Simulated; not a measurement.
Input:

A slab with vacuum along the third vector:

```xyz
13
Lattice="3.6045 0.0000 0.0000 -1.8023 3.1216 0.0000 0.0000 0.0000 28.0000" Properties=species:S:1:pos:R:3 pbc="T T T"
Hf     0.0000     2.0811     8.2028
O      1.8023     1.0405     8.8126
O      0.0000     2.0811    10.3279
Hf     1.8023     1.0405    11.0615
O      0.0000     0.0000    11.7926
O      1.8023     1.0405    13.2632
Hf     0.0000     0.0000    14.0000
O      0.0000     2.0811    14.7368
O      0.0000     0.0000    16.2074
Hf     0.0000     2.0811    16.9385
O      1.8023     1.0405    17.6721
O      0.0000     2.0811    19.1874
Hf     1.8023     1.0405    19.7972
```

Set-up: 13 atoms, Hf5O8, 11.8 Å thick at the start; mesh 5x5x1; 0.025 eV smearing; dipole correction on; single point; on the structure that PBE left under its start's symmetry; no spin, no spin-orbit, no U.

Q: What gap of the slab on its k-mesh does HSE06, at the PBE geometry give?

A: 1.00 eV

Q: Estimate the electron affinity (the ionisation potential less the bulk band gap) that HSE06, at the PBE geometry returns for this input.

A: 4.48 eV

Q: Predict the highest filled level below the top vacuum level from HSE06, at the PBE geometry.

A: 5.25 eV

Q: Estimate the ionisation potential (bulk valence edge below the top vacuum level) that HSE06, at the PBE geometry returns for this input.

A: 9.91 eV
